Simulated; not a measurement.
Electronic density of states of amorphous In₉Ga₉Zn₉O₃₇Ba, density 5.92 g/cm³, on a 2×2×2 Γ-centred mesh with a Gaussian width of 0.1 eV; energies count from the Fermi level, whose place inside the gap is arbitrary. Cell and mesh are small, so fine structure isn't converged. The small separate peak near 0.4 eV is the bottom of the conduction band, caught at Γ alone; the empty stretch above it comes from the coarse mesh and is no second gap. Computed with PBE, scalar-relativistic without spin-orbit coupling (plane waves to 420 eV, PAW). Sampling: a 2×2×2 Γ-centred mesh; Fermi-Dirac width 0.02 eV; no spin polarisation. At PBE the levels at the filled edge of the gap are localised (band-tail or defect states).

A CHGNet melt-quench gave the starting glass, which DFT then relaxed. O atoms were pushed apart under 1.9 Å during the dynamics, to hinder bonds among them. The hot cell was widened where its pressure passed 15 GPa and brought back towards the set density. It is the lowest in DFT energy of 2 quenches. It is a model cell: composition and starting density were chosen by hand, and all elements were melted together. No dispersion term was used. Its density started from a set value of 5.92 and ended at 5.92 g/cm³. The quench (nominally 210 K/ps over its main leg) was far faster than any real one, so the model tends to hold more defects than a real film. One small periodic cell is one sample of the glass; other quenches scatter about these values. The volume was held where the preparation left it and the shape relaxed, at a PBE pressure of 2.5 GPa. Stress components on the final sampling reach 2.6 GPa.

(E - EF (eV), states/(eV atom)): (-12.00, 0.00); (-11.90, 0.00); (-11.80, 0.00); (-11.70, 0.00); (-11.60, 0.00); (-11.50, 0.00); (-11.40, 0.00); (-11.30, 0.00); (-11.20, 0.00); (-11.10, 0.02); (-11.00, 0.15); (-10.90, 0.27); (-10.80, 0.25); (-10.70, 0.18); (-10.60, 0.05); (-10.50, 0.00); (-10.40, 0.00); (-10.30, 0.00); (-10.20, 0.00); (-10.10, 0.00); (-10.00, 0.00); (-9.90, 0.00); (-9.80, 0.00); (-9.70, 0.00); (-9.60, 0.00); (-9.50, 0.00); (-9.40, 0.00); (-9.30, 0.00); (-9.20, 0.00); (-9.10, 0.00); (-9.00, 0.00); (-8.90, 0.00); (-8.80, 0.00); (-8.70, 0.00); (-8.60, 0.00); (-8.50, 0.00); (-8.40, 0.00); (-8.30, 0.00); (-8.20, 0.00); (-8.10, 0.00); (-8.00, 0.00); (-7.90, 0.00); (-7.80, 0.00); (-7.70, 0.00); (-7.60, 0.00); (-7.50, 0.00); (-7.40, 0.00); (-7.30, 0.00); (-7.20, 0.01); (-7.10, 0.10); (-7.00, 0.31); (-6.90, 0.38); (-6.80, 0.34); (-6.70, 0.26); (-6.60, 0.19); (-6.50, 0.24); (-6.40, 0.34); (-6.30, 0.40); (-6.20, 0.45); (-6.10, 0.48); (-6.00, 0.63); (-5.90, 0.75); (-5.80, 0.83); (-5.70, 1.01); (-5.60, 1.12); (-5.50, 1.14); (-5.40, 1.21); (-5.30, 1.23); (-5.20, 1.24); (-5.10, 1.26); (-5.00, 1.19); (-4.90, 1.05); (-4.80, 0.97); (-4.70, 0.95); (-4.60, 0.84); (-4.50, 0.69); (-4.40, 0.62); (-4.30, 0.57); (-4.20, 0.60); (-4.10, 0.65); (-4.00, 0.67); (-3.90, 0.67); (-3.80, 0.61); (-3.70, 0.60); (-3.60, 0.62); (-3.50, 0.57); (-3.40, 0.59); (-3.30, 0.65); (-3.20, 0.65); (-3.10, 0.64); (-3.00, 0.67); (-2.90, 0.68); (-2.80, 0.66); (-2.70, 0.69); (-2.60, 0.67); (-2.50, 0.67); (-2.40, 0.73); (-2.30, 0.78); (-2.20, 0.79); (-2.10, 0.84); (-2.00, 0.84); (-1.90, 0.87); (-1.80, 0.93); (-1.70, 0.86); (-1.60, 0.86); (-1.50, 0.91); (-1.40, 0.92); (-1.30, 0.89); (-1.20, 0.89); (-1.10, 0.93); (-1.00, 0.88); (-0.90, 0.70); (-0.80, 0.55); (-0.70, 0.47); (-0.60, 0.41); (-0.50, 0.40); (-0.40, 0.21); (-0.30, 0.03); (-0.20, 0.00); (-0.10, 0.00); (0.00, 0.00); (0.10, 0.00); (0.20, 0.00); (0.30, 0.01); (0.40, 0.02); (0.50, 0.01); (0.60, 0.00); (0.70, 0.00); (0.80, 0.00); (0.90, 0.00); (1.00, 0.00); (1.10, 0.00); (1.20, 0.00); (1.30, 0.01); (1.40, 0.03); (1.50, 0.04); (1.60, 0.04); (1.70, 0.04); (1.80, 0.06); (1.90, 0.06); (2.00, 0.05); (2.10, 0.04); (2.20, 0.04); (2.30, 0.06); (2.40, 0.07); (2.50, 0.09); (2.60, 0.08); (2.70, 0.07); (2.80, 0.05); (2.90, 0.04); (3.00, 0.05); (3.10, 0.08); (3.20, 0.11); (3.30, 0.13); (3.40, 0.17); (3.50, 0.17); (3.60, 0.16); (3.70, 0.21); (3.80, 0.20); (3.90, 0.17); (4.00, 0.19); (4.10, 0.18); (4.20, 0.22); (4.30, 0.24); (4.40, 0.20); (4.50, 0.21); (4.60, 0.21); (4.70, 0.19); (4.80, 0.27); (4.90, 0.30); (5.00, 0.32); (5.10, 0.33); (5.20, 0.28); (5.30, 0.25); (5.40, 0.29); (5.50, 0.30); (5.60, 0.30); (5.70, 0.31); (5.80, 0.35); (5.90, 0.36); (6.00, 0.31); (6.10, 0.34); (6.20, 0.39); (6.30, 0.36); (6.40, 0.33); (6.50, 0.37); (6.60, 0.40); (6.70, 0.41); (6.80, 0.39); (6.90, 0.36); (7.00, 0.43); (7.10, 0.43); (7.20, 0.32); (7.30, 0.34); (7.40, 0.40)

The level gap on this mesh is 0.83 eV; the broadening fills part of it in the curve.
